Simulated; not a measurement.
Consider KTaO3 in the cubic perovskite structure (space group Pm-3m, No. 221; a = 4.024 Å). Axes: x, y, z lie along the cube axes.

Level of theory: PBE/PAW, no spin-orbit coupling.

Base values:

The pressure is 0.01 GPa and the band gap comes out as 2.16 eV. The shortest interatomic distance is 201.2 pm.

Modification: biaxial strain +2.50 %, plane normal [111], relaxed out of plane (Cartesian); in-plane vectors clamped, the third vector and the atoms free.

How does this affect the ratio −ε⊥/ε∥?

The ratio −ε⊥/ε∥ amounts to 0.72.

What happens to the pressure?

The pressure (mean of the normal stresses, compression positive) decreases by 5.49 GPa to -5.48 GPa.

How does this affect the band gap?

The band gap drops by 0.20 eV, from 2.16 eV to 1.96 eV.

What happens to the shortest interatomic distance?

The shortest interatomic distance rises by 2.2 pm, from 201.2 pm to 203.4 pm.

Spin-orbit coupling, missing from the scalar runs, can matter with Ta. Whether these cells are dynamically stable was not tested.
